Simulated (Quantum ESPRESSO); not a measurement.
Output of a Quantum ESPRESSO run (abridged):

```
     G-vector sticks info
     --------------------
     sticks:   dense  smooth     PW     G-vecs:    dense   smooth      PW
     Sum        1071     863    251                46707    33429    5325

     bravais-lattice index     =            8
     lattice parameter (alat)  =       6.7215  a.u.
     unit-cell volume          =     977.3957 (a.u.)^3
     number of atoms/cell      =            8
     number of atomic types    =            2
     number of electrons       =        56.00
     number of Kohn-Sham states=           34
     kinetic-energy cutoff     =      40.0000  Ry
     charge density cutoff     =     200.0000  Ry
     scf convergence threshold =      1.0E-10
     mixing beta               =       0.7000
     number of iterations used =            8  plain     mixing
     Exchange-correlation= SLA  PW   PSX  PSC
                           (   1   4  10   8   0   0   0)

     crystal axes: (cart. coord. in units of alat)
               a(1) = (   1.000000   0.000000   0.000000 )
               a(2) = (   0.000000   1.485175   0.000000 )
               a(3) = (   0.000000   0.000000   2.167144 )

     reciprocal axes: (cart. coord. in units 2 pi/alat)
               b(1) = (  1.000000  0.000000  0.000000 )
               b(2) = (  0.000000  0.673321  0.000000 )
               b(3) = (  0.000000  0.000000  0.461437 )

     ./ba_pbesol_v1.uspp.F.UPF
     Pseudo is Ultrasoft + core correction, Zval = 10.0
     Using radial grid of  907 points,  7 beta functions with:
     Q(r) pseudized with  6 coefficients,  rinner =    1.700   1.700   1.700
                                                       1.700   1.700   1.700
                                                       1.700

     ./o_pbesol_v1.2.uspp.F.UPF
     Pseudo is Ultrasoft + core correction, Zval =  6.0
     Using radial grid of  737 points,  5 beta functions with:
     Q(r) pseudized with  8 coefficients,  rinner =    0.900   0.900   0.900
                                                       0.900   0.900

     atomic species   valence    mass     pseudopotential
     Ba               10.00   137.32700     Ba( 1.00)
     O                 6.00    15.99900     O ( 1.00)

      4 Sym. Ops. (no inversion) found ( 2 have fractional translation)

   Cartesian axes

     site n.     atom                  positions (alat units)
         1        Ba     tau(   1) = (   0.5000000   0.4896622   2.1320367  )
         2        Ba     tau(   2) = (   0.5000000   0.9955128   1.0484645  )
         3        O      tau(   3) = (   0.5000000   0.2424400   1.3528833  )
         4        O      tau(   4) = (   0.5000000   1.2427350   0.2693110  )
         5        O      tau(   5) = (   0.0000000   1.3218948   0.1428365  )
         6        O      tau(   6) = (   0.0000000   0.1632801   1.2264087  )
         7        O      tau(   7) = (   0.0000000   0.6469422   0.5500646  )
         8        O      tau(   8) = (   0.0000000   0.8382327   1.6336368  )

     number of k points=    24  Gaussian smearing, width (Ry)=  0.0073
                       cart. coord. in units 2pi/alat
        k(    1) = (   0.0000000   0.0000000   0.0000000), wk =   0.0238095
        k(    2) = (   0.0000000   0.0000000   0.1538122), wk =   0.0476190
        k(    3) = (   0.0000000   0.1683303   0.0000000), wk =   0.0476190
   [... 21 lines left out ...]

     Dense  grid:    46707 G-vectors     FFT dimensions: (  32,  45,  72)

     Smooth grid:    33429 G-vectors     FFT dimensions: (  27,  45,  60)

     Initial potential from superposition of free atoms

     starting charge      55.9724, renormalised to      56.0000

     negative rho (up, down):  1.922E-01 0.000E+00

     Self-consistent Calculation

     iteration #  1     ecut=    40.00 Ry     beta= 0.70
     Davidson diagonalization with overlap
     ethr =  1.00E-02,  avg # of iterations =  2.0

     negative rho (up, down):  1.841E-01 0.000E+00

     total energy              =    -331.37451429 Ry
     estimated scf accuracy    <       2.54459028 Ry

     iteration #  2     ecut=    40.00 Ry     beta= 0.70
     Davidson diagonalization with overlap
     ethr =  4.54E-03,  avg # of iterations =  4.3

     negative rho (up, down):  1.815E-01 0.000E+00

     total energy              =    -330.90141599 Ry
     estimated scf accuracy    <      39.87411266 Ry

     iteration #  3     ecut=    40.00 Ry     beta= 0.70
     Davidson diagonalization with overlap
     ethr =  4.54E-03,  avg # of iterations =  4.1

     negative rho (up, down):  1.808E-01 0.000E+00

     total energy              =    -333.00971800 Ry
     estimated scf accuracy    <       1.61410792 Ry

   [... 12 blocks of this kind left out ...]

     iteration # 16     ecut=    40.00 Ry     beta= 0.70
     Davidson diagonalization with overlap
     ethr =  8.21E-13,  avg # of iterations =  3.5

     negative rho (up, down):  1.778E-01 0.000E+00

     total energy              =    -333.13873406 Ry
     estimated scf accuracy    <          1.4E-10 Ry

     iteration # 17     ecut=    40.00 Ry     beta= 0.70
     Davidson diagonalization with overlap
     ethr =  2.58E-13,  avg # of iterations =  2.0

     negative rho (up, down):  1.778E-01 0.000E+00

     End of self-consistent calculation

          k = 0.0000 0.0000 0.0000 (  4125 PWs)   bands (ev):

   -20.8905 -20.8328 -14.3705 -14.3420 -11.0016 -10.7387  -9.7213  -9.6982
    -6.1070  -6.0173  -5.8915  -5.4333  -5.4283  -5.3316  -1.3790  -1.3570
     0.9943   1.4687   1.5099   1.7296   3.1928   3.6139   3.6710   3.7644
     3.9489   3.9973   4.1329   4.1856   4.3876   4.4806   7.7111   7.7501
     8.4108   9.6510

          k = 0.0000 0.0000 0.1538 (  4167 PWs)   bands (ev):

   -20.8762 -20.8474 -14.3634 -14.3491 -10.9355 -10.8038  -9.7193  -9.7082
    -6.0882  -6.0456  -5.7713  -5.5448  -5.4046  -5.3562  -1.3733  -1.3623
     1.1042   1.3330   1.5998   1.7075   3.2825   3.5155   3.7140   3.8654
     3.8660   4.0075   4.0378   4.0763   4.4149   4.4649   7.7220   7.7417
     8.7128   9.3281

   [... 22 blocks of this kind left out ...]

     the Fermi energy is     4.1887 ev

!    total energy              =    -333.13873406 Ry
     estimated scf accuracy    <          7.3E-11 Ry
     smearing contrib. (-TS)   =      -0.00430403 Ry
     internal energy E=F+TS    =    -333.13443003 Ry

     The total energy is F=E-TS. E is the sum of the following terms:
     one-electron contribution =     -84.15037537 Ry
     hartree contribution      =      70.86460453 Ry
     xc contribution           =     -96.81101025 Ry
     ewald contribution        =    -223.03764893 Ry

     convergence has been achieved in  17 iterations

     negative rho (up, down):  1.778E-01 0.000E+00

     Forces acting on atoms (cartesian axes, Ry/au):

     atom    1 type  1   force =     0.00000000    0.01879897    0.00575672
     atom    2 type  1   force =    -0.00000000   -0.01879897    0.00575672
     atom    3 type  2   force =     0.00000000    0.00490443    0.00136643
     atom    4 type  2   force =     0.00000000   -0.00490443    0.00136643
     atom    5 type  2   force =     0.00000000    0.00127883   -0.00932012
     atom    6 type  2   force =     0.00000000   -0.00127883   -0.00932012
     atom    7 type  2   force =     0.00000000    0.00457928    0.00219697
     atom    8 type  2   force =     0.00000000   -0.00457928    0.00219697

     Total force =     0.032458     Total SCF correction =     0.000005

     negative rho (up, down):  1.778E-01 0.000E+00
          total   stress  (Ry/bohr**3)                   (kbar)     P=     -100.16
  -0.00097918   0.00000000   0.00000000         -144.04        0.00        0.00
   0.00000000  -0.00046014   0.00000000            0.00      -67.69        0.00
   0.00000000   0.00000000  -0.00060340            0.00        0.00      -88.76

   JOB DONE.
```

### Question
Reconstruct the input of this run.

### Answer
Other spellings and defaults could give the same log, and not every line can be read from it. The input that was run (DFT, PBEsol, plane waves, GBRV 1.5 ultrasoft (PBESOL) pseudopotentials):

```fortran
&CONTROL
  calculation = 'scf',
  outdir = './work',
  pseudo_dir = './',
  tprnfor = .true.,
  tstress = .true.,
/
&SYSTEM
  ibrav = 8,
  celldm(1) = 6.72153284,
  celldm(2) = 1.4851749369,
  celldm(3) = 2.1671444259,
  nat = 8,
  ntyp = 2,
  ecutwfc = 40,
  ecutrho = 200,
  occupations = 'smearing',
  smearing = 'gaussian',
  degauss = 0.0073499,
/
&ELECTRONS
  conv_thr = 1.0d-10,
/
ATOMIC_SPECIES
Ba   137.3270  ba_pbesol_v1.uspp.F.UPF
O     15.9990  o_pbesol_v1.2.uspp.F.UPF
ATOMIC_POSITIONS {crystal}
Ba    0.50000000    0.32970000    0.98380000
Ba    0.50000000    0.67030000    0.48380000
O     0.50000000    0.16324000    0.62427000
O     0.50000000    0.83676000    0.12427000
O     0.00000000    0.89006000    0.06591000
O     0.00000000    0.10994000    0.56591000
O     0.00000000    0.43560000    0.25382000
O     0.00000000    0.56440000    0.75382000
K_POINTS {automatic}
7 4 3  0 0 0
```

The starting cell comes from a database of computed structures (which also holds hypothetical and non-ambient phases and stackings), without a prior relaxation at this level. Its lattice was rescaled by a random factor within 2.5 % of one. With a pressure of about -10 GPa the cell is away from its equilibrium volume at this level. The run gives no clean gap (levels at the Fermi energy touch, overlap or are partly filled at this smearing), which alone does not show that the compound is a metal.
